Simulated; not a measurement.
## SnSe: pressure series

Take SnSe in the GeS type structure (space group Pnma, No. 62; layered, stacked along the Cartesian x axis) as the base.

Space group Pnma (No. 62); a = 11.492 Å, b = 4.169 Å, c = 4.385 Å, α = β = γ = 90.00°

```csv
atom,site,symmetry,x,y,z
Sn,4c,.m.,0.1179,0.2500,0.0948
Se,4c,.m.,0.3570,0.2500,0.0224
```

Cell and atoms are relaxed at each pressure.

Levels (PAW, earlier PAW set): PBE-D3(BJ) (420 eV, scalar-relativistic without spin-orbit coupling); PBEsol-D3(BJ) (420 eV, scalar-relativistic without spin-orbit coupling).

The base cell above is that of PBE-D3(BJ); each level relaxes its own structures.

```tsv
case	shortest interatomic distance, PBE-D3(BJ)	shortest interatomic distance, PBEsol-D3(BJ)
pressure −1 GPa	2.776 Å	…
pressure 1.8 GPa	2.747 Å	2.712 Å
pressure 4.2 GPa	2.722 Å	2.692 Å
pressure 9 GPa	2.690 Å	…
pressure 18 GPa	2.648 Å	…
pressure 30 GPa	2.600 Å	2.580 Å
pressure 45 GPa	2.547 Å	2.528 Å
```

Question: Complete the table.

Answer: 
- pressure −1 GPa, shortest interatomic distance, PBEsol-D3(BJ): 2.741 Å
- pressure 9 GPa, shortest interatomic distance, PBEsol-D3(BJ): 2.668 Å
- pressure 18 GPa, shortest interatomic distance, PBEsol-D3(BJ): 2.628 Å

PBE-D3(BJ) lies above PBEsol-D3(BJ) in every row, by 0.019 Å to 0.035 Å. They put the cases in the same order.

The mesh was chosen for an insulator and is coarse for the gapless case. Load acts through the strain it causes; cell and atoms are relaxed under it. Stability against distortions was not tested. Competing high-pressure phases were not computed. All final runs are without spin polarisation. Under pressure the structure goes over from Pnma to the more symmetric Cmcm form (No. 63): between 1.8 GPa and 4.2 GPa with PBEsol-D3(BJ), and between 4.2 GPa and 9 GPa with PBE-D3(BJ). At 4.2 GPa the two levels thus compare different forms. The D3 term's C6 switches between coordination references near this geometry, which can add small steps to energies.
